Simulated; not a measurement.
Starting structure for NH3 on the (0001) surface of corundum (every outer O closed by H; a constructed slab, bottom: 3 O), one in a cell of 20 Å², started at the site 'top H #2'.

Host crystal: corundum, with a band gap (PBE, scalar-relativistic without spin-orbit coupling).

```xyz
28
Lattice="4.8088 0.0000 0.0000 -2.4044 4.1645 0.0000 0.0000 0.0000 27.5000" Properties=species:S:1:pos:R:3 pbc="T T T"
O      1.4084     2.8738    10.4589
O     -0.8867     4.1310    10.5192
O     -0.7998     1.4771    10.4779
Al    -0.1076     0.0228    11.3873
Al    -0.0783     2.8112    11.7106
O      0.6542     1.3127    12.6502
O     -1.7377     2.9118    12.6473
O      3.2413     0.0344    12.6452
Al     2.3209     1.4246    13.4801
Al    -0.0795     0.0321    14.0171
O      3.8115     1.4224    14.8508
O      1.5828     2.6974    14.8441
O      1.5818     0.1334    14.8541
Al    -0.0796     2.8103    15.7864
Al     2.3218     1.3899    16.1102
O      0.6101     4.1287    17.0397
O      0.7159     1.5192    17.0188
O     -1.6269     2.7707    16.9773
H      1.9216     2.0383    10.4307
H      1.5573    -0.3671     9.6147
H      4.5053     1.6129     9.6573
H      1.5903     4.1553    17.0672
H      0.8462     2.0181    17.8387
H     -1.3187     2.6394    17.8822
N      0.8462     2.0181    19.7222
H      1.7862     2.0181    20.1022
H      0.3762     2.8322    20.1022
H      0.3762     1.2041    20.1022
```

Method: PBE with D3(BJ) dispersion (plane waves to 420 eV, PAW).

Slab: 28 atoms, 8.3 Å thick at the start with caps and adatoms under the adsorbate (thin: gaps and levels are the slab's own); k 5x5x1, smearing 0.01 eV, dipole-corrected; 11 atoms held, the rest relaxed; no symmetry held; no spin, no spin-orbit, no U. Held atoms (counted from 1): 1, 2, 3, 4, 5, 6, 7, 8, 19, 20, 21.

**Question.** Which atoms move most when this structure relaxes, how far, and what energy is gained?

**Answer.** the energy falls by 0.39 eV. At the end no host atom lies within bonding distance. In D3-corrected PBE it is, or lies within 0.03 eV of, the lowest of the starts that converged. Moves over a fifth of the largest (Å, atoms counted from 1):

```tsv
atom	Δx	Δy	Δz
H28	-1.78	2.96	-0.33
H26	-1.86	1.41	0.28
N25	-1.50	1.50	-0.18
H27	-0.45	1.14	-1.29
```

Path of the relaxation:

```
step  E − E_final (eV)  largest force component (eV/Å)
----  ----------------  ------------------------------
1                0.392                           0.867
7                0.271                           0.156
12               0.144                           0.372
17               0.043                           0.190
24               0.021                           0.175
29               0.013                           0.109
34               0.005                           0.135
39               0.000                           0.017
```
